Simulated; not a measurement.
Starting geometry of a relaxation of a model of amorphous Si$_{24}$O$_{49}$Ba, as a machine-learned potential (CHGNet) left it. It is a model cell: composition and starting density were chosen by hand, and all elements were melted together.

```
CELL_PARAMETERS angstrom
     10.41185     0.00000     0.00000
      0.00000    10.41185     0.00000
      0.00000     0.00000    10.41185
ATOMIC_POSITIONS crystal
  Si 0.25185 0.89753 0.12646
  Si 0.99835 0.22125 0.24417
  Si 0.90288 0.62421 0.32211
  Si 0.69543 0.33788 0.53436
  Si 0.52598 0.81465 0.08248
  Si 0.53739 0.82137 0.61721
  Si 0.95891 0.54026 0.86490
  Si 0.17948 0.33935 0.42885
  Si 0.17449 0.89075 0.40885
  Si 0.88192 0.03895 0.71131
  Si 0.97318 0.31763 0.65524
  Si 0.63782 0.90804 0.80702
  Si 0.28243 0.70040 0.71251
  Si 0.75254 0.36908 0.23989
  Si 0.58100 0.31079 0.73622
  Si 0.05682 0.70318 0.06959
  Si 0.68876 0.82347 0.34616
  Si 0.20173 0.14890 0.02395
  Si 0.90592 0.99161 0.42036
  Si 0.69250 0.42789 0.95746
  Si 0.15927 0.61296 0.46667
  Si 0.34537 0.29862 0.92746
  Si 0.03417 0.80536 0.82016
  Si 0.43734 0.56695 0.94170
  O  0.85122 0.25551 0.19889
  O  0.19879 0.95081 0.26252
  O  0.68308 0.30439 0.85782
  O  0.00431 0.59887 0.43722
  O  0.58230 0.83928 0.46555
  O  0.19902 0.24251 0.89241
  O  0.97614 0.10995 0.35067
  O  0.62228 0.80206 0.20611
  O  0.29483 0.24459 0.40665
  O  0.66421 0.39178 0.10966
  O  0.18484 0.62069 0.62171
  O  0.75811 0.00685 0.80490
  O  0.08434 0.18289 0.11966
  O  0.20463 0.99327 0.01062
  O  0.67080 0.33533 0.37681
  O  0.78234 0.70552 0.38216
  O  0.96797 0.69460 0.19769
  O  0.09956 0.31514 0.56581
  O  0.98815 0.93191 0.74584
  O  0.40906 0.90581 0.12994
  O  0.35516 0.19747 0.05251
  O  0.77722 0.95259 0.33558
  O  0.82587 0.50464 0.94038
  O  0.35799 0.44139 0.99061
  O  0.35894 0.61781 0.81950
  O  0.52458 0.96066 0.70138
  O  0.59621 0.87801 0.95528
  O  0.01558 0.88191 0.43211
  O  0.83403 0.49614 0.26921
  O  0.62836 0.21022 0.61470
  O  0.84254 0.02247 0.56050
  O  0.43897 0.28632 0.79895
  O  0.06719 0.33957 0.31550
  O  0.18986 0.79874 0.79251
  O  0.40059 0.75048 0.62036
  O  0.60696 0.43365 0.63134
  O  0.95564 0.67341 0.77950
  O  0.21583 0.73814 0.39432
  O  0.99187 0.42390 0.76829
  O  0.93959 0.18232 0.72885
  O  0.20304 0.74971 0.10326
  O  0.23485 0.48685 0.41989
  O  0.65270 0.77270 0.71774
  O  0.00017 0.81581 0.97455
  O  0.58017 0.52036 0.89998
  O  0.25570 0.96601 0.51172
  O  0.84755 0.35140 0.56223
  O  0.05970 0.56853 0.98553
  O  0.46477 0.67441 0.05145
  Ba 0.44520 0.08892 0.44869
```

Calculation: PBE, scalar-relativistic without spin-orbit coupling (plane waves to 420 eV, PAW). Sampling: the zone centre alone; Fermi-Dirac width 0.02 eV; no spin polarisation. The cell may change its shape at fixed volume.

Bonds are counted up to Si-Si 2.60 Å, Si-O 1.90 Å, Si-Ba 3.59 Å, O-O 1.58 Å, O-Ba 3.37 Å, Ba-Ba 4.73 Å. Two cations that share two anions don't count as bonded, nor two that share one unless they lie closer than Si-Si 2.38 Å, Si-Ba 3.49 Å, Ba-Ba 4.60 Å.

### Question
What does the relaxation do?

### Answer
The energy falls by 20 meV/atom in 18 steps, and the largest force component goes from 0.45 to 0.029 eV/Å. Self-consistency was reached. Stress components of up to 0.7 GPa stay. Mean coordination at one set of cut-offs (metal atoms count anions alone where O, N, F or Cl are present): Si 4.00 to 4.00, O 2.06 to 2.08, Ba 5.00 to 6.00.

### Question
Which 12 atoms move most, and how (Å, apart from the cell's own change and a common shift)?

### Answer

| atom | dx | dy | dz |
|---|---|---|---|
| O33 | 0.18 | 0.32 | 0.12 |
| O57 | 0.25 | -0.14 | -0.22 |
| O37 | -0.15 | -0.27 | -0.14 |
| O66 | -0.14 | 0.14 | -0.21 |
| O47 | -0.09 | 0.24 | -0.09 |
| O73 | -0.08 | -0.13 | 0.20 |
| O53 | 0.04 | -0.05 | 0.23 |
| O46 | 0.15 | -0.14 | -0.13 |
| O39 | 0.05 | -0.23 | -0.01 |
| O49 | -0.07 | 0.12 | 0.17 |
| O25 | 0.12 | 0.16 | -0.09 |
| O61 | 0.04 | 0.04 | -0.21 |
